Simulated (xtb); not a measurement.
xtb 6.7.1, GFN2-xTB: Ca(Br)(NMe2)(dme) (C[N](C)[Ca]1([Br])<-[O](C)CC[O]->1C), 27 atoms. The geometry is a generated start, not checked to be a minimum at this level.

- method = GFN2-xTB
- --acc = 1 (default)
- --etemp (K) = 300 (default)
- detailed input (--input) = none: ANC optimiser, Lindh (1995) Hessian, microcycle=20, maxdispl=1.0, hlow=0.01 (default)
- basis functions = 72
- valence electrons = 66

```xyz
27

Ca     0.2126    -0.5700    -0.4490
Br     2.2925     0.0538    -1.8926
N     -0.9013    -2.2961    -0.3260
C     -1.8373    -2.5100     0.7394
C     -0.5844    -3.5494    -0.9504
H     -2.7411    -3.0424     0.3833
H     -1.4138    -3.1250     1.5626
H     -2.1558    -1.5551     1.1627
H     -0.0650    -4.2482    -0.2583
H     -1.4981    -4.0690    -1.2990
H      0.0641    -3.3859    -1.8161
C     -0.7513     2.1217    -2.0932
O     -0.6656     1.6219    -0.7738
C      0.1588     2.4174     0.0514
C      0.1947     1.7739     1.4362
O      0.9398     0.5784     1.4652
C      2.3318     0.7697     1.6456
H     -1.3636     1.4190    -2.6626
H      0.2419     2.1950    -2.5523
H     -1.2274     3.1109    -2.0991
H     -0.2509     3.4355     0.1268
H      1.1719     2.4739    -0.3720
H     -0.8308     1.4975     1.7060
H      0.5858     2.4868     2.1741
H      2.7771     1.3585     0.8377
H      2.7871    -0.2226     1.6452
H      2.5284     1.2595     2.6084
```

The structure is relaxed from this start with --opt LEVEL for the levels crude, sloppy, loose, lax, normal, tight, vtight, extreme, once each. Up to the end of the extreme run atoms move by at most 1.3 Å along an axis.

Problem. Choose the cheapest level whose final energy lies within 1 meV of that of extreme.

Solution. normal: 94 cycles against 115, ending 0.71 meV above.

```tsv
level	cycles	energy above the extreme run (meV)	gradient norm (eV/Å)
crude	1	53	0.13
sloppy	1	53	0.13
loose	1	53	0.13
lax	12	41	0.067
normal	94	0.71	0.014
tight	98	0.36	0.020
vtight	114	under 0.01	0.0010
extreme	115	—	0.0016
```
